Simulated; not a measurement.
## Cu3N: pressure series

The parent structure is Cu3N (space group Pm-3m, No. 221; a = 3.7872 Å).

Cell and atoms are relaxed at each pressure.

The values are results of DFT with r2SCAN, PAW potentials and a 500 eV plane-wave cutoff, no spin-orbit coupling, not measurements.

Notes on the quantities. enthalpy: H = E + PV relative to the base's energy.

| case | band gap | volume per atom | enthalpy |
|---|---|---|---|
| base | 0.23 eV | 13.58 Å³ | – |
| pressure −2 GPa | 0.29 eV | 13.80 Å³ | -0.17 eV/atom |
| pressure −1 GPa | 0.26 eV | 13.69 Å³ | -0.09 eV/atom |
| pressure 0.9 GPa | 0.21 eV | 13.49 Å³ | +0.08 eV/atom |
| pressure 9 GPa | zero | 12.78 Å³ | +0.74 eV/atom |
| pressure 15 GPa | zero | 12.37 Å³ | +1.21 eV/atom |
| pressure 22.5 GPa | zero | 11.93 Å³ | +1.78 eV/atom |
| pressure 30 GPa | zero | 11.57 Å³ | +2.33 eV/atom |

The mesh was chosen for an insulator and is coarse for the gapless case. Load acts through the strain it causes; cell and atoms are relaxed under it. No phonon test of stability was made. Competing high-pressure phases were not computed. All final runs are without spin polarisation. Gaps under 0.05 eV, about the width of the smearing, are given as zero. The zero or small gap of Cu3N can change with the level of theory.
